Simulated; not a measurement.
# Sn: strain tensor (xx, yy, zz, yz, xz, xy) = (−4.17, −1.79, +1.94, +0.35, −0.64, −0.52) %

Base system: Sn (space group I4_1/amd, No. 141; a = 5.947 Å, c = 3.212 Å). Axes: x, y, z lie along a, b, c of the conventional cell.

Perturbation: strain tensor (xx, yy, zz, yz, xz, xy) = (−4.17, −1.79, +1.94, +0.35, −0.64, −0.52) %; the atoms relax in the strained cell.

All numbers come from an electronic-structure code, PBE, PAW, cutoff 420 eV, scalar-relativistic without spin-orbit coupling. k-mesh 16×16×16 (Γ-centred); smearing 0.05 eV (Fermi–Dirac).

The volume per atom shrinks by 1.155 Å³ (28.40 Å³ → 27.25 Å³) and the space group goes from I4_1/amd (No. 141) to P-1 (No. 2). The shortest interatomic distance falls by 0.090 Å (3.080 Å → 2.990 Å) and the energy goes up by 17 meV/atom. The band gap stays zero and the largest internal atomic displacement amounts to 0.088 Å. The stress (xx, yy, zz, yz, xz, xy; compression positive) is (3.1, 3.5, 0.5, -0.1, 0.3, 0.3) GPa (rough).

Without a gap, meshes like the base's 16×16×16 leave anisotropic stresses uncertain by several tenths of a GPa, and small strain energies with them. No phonon test of stability was made.
